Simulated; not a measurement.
```
RbBr
1.0
    0.00000     3.50886     3.59658
    3.50886     0.00000     3.59658
    3.50886     3.50886     0.00000
Rb Br
1 1
Direct
  0.00000   0.00000   0.00000
  0.50000   0.50000   0.50000
```

No spin polarisation.

Computed with an electronic-structure code, PBE, PAW, cutoff 420 eV, scalar-relativistic without spin-orbit coupling. k-mesh 8×8×8 (Γ-centred); smearing 0.05 eV (Fermi–Dirac).

Q: Predict the band gap, stress, valence-band top at Γ and electron mass.

A: The band gap comes out as 4.13 eV, the stress (xx, yy, zz, yz, xz, xy; compression positive) is (-0.10, -0.10, -0.56, 0.00, 0.00, 0.00) GPa and the valence-band top at Γ (three highest levels, from the VBM) is 0.00, 0.00, -0.01 eV. The electron mass is 0.39 mₑ (at Γ).

The cells carry an imposed strain or load. Effective masses come from finite differences of ±0.01 Å⁻¹. No phonon test of stability was made. The cell was made from RbBr in the rock salt structure (space group Fm-3m, No. 225) by this change: uniaxial strain ε_zz = +2.50 %.
